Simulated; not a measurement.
**Formation energy of FeBiO3 (R3c) from the elements: levels of theory**

This concerns the formation energy of FeBiO3 (R3c) from the elements. Reaction: Bi (R-3m) + Fe (bcc) + 3/2 O2 (gas) → FeBiO3 (R3c). The sign is products less reactants. The value is per atom of the solid.

FeBiO3 (R3c), 10 atoms in the cell; spin state with PBE: moments up on 1 and down on 1 atoms, net moment 0.0 μB a cell. Conventional cell: a = 5.620 Å, b = 5.620 Å, c = 14.031 Å, α = 90.00°, β = 90.00°, γ = 120.00°.

Fe (bcc, Im-3m), 1 atom in the cell; spin state with PBE: net moment 2.2 μB a cell.

Method: PAW, neutral cells at 0 K with nuclei at rest, on structures from PBE. The program runs with its default PAW set. Other levels take these structures, unless marked own geometry. The lattices are those relaxed with PBE, so at other levels the solids can be strained, which adds to the spread. A dispersion term (D3(BJ), or D4 for r2SCAN) was computed beside these levels and is taken off wherever the name lacks it. The PAW files were made for PBE and serve at the other functionals too. Space groups of crystals are read within 0.01 Å. The runs are scalar-relativistic, without spin-orbit coupling. No Hubbard U is applied. Spin states are those reached from the starting moments, not proven ground states. The state moves with the level: Fe (bcc) has a net moment of 2.6 μB with r2SCAN (own geometry) and 2.2 μB with PBE.

```json
[
 {"Method": "PBE", "value (eV/atom)": "-1.21"},
 {"Method": "PBE+D3(BJ)", "value (eV/atom)": "-1.28"},
 {"Method": "LDA", "value (eV/atom)": "-1.45"},
 {"Method": "PBEsol", "value (eV/atom)": "-1.27"},
 {"Method": "RPBE", "value (eV/atom)": "-1.08"},
 {"Method": "r2SCAN (own geometry)", "value (eV/atom)": "?"}
]
```

Question: Complete the blanks.

Answer: 
- r2SCAN (own geometry), value (eV/atom): -1.48

The levels shown span 0.40 eV/atom, from r2SCAN (own geometry) (-1.48) to RPBE (-1.08).
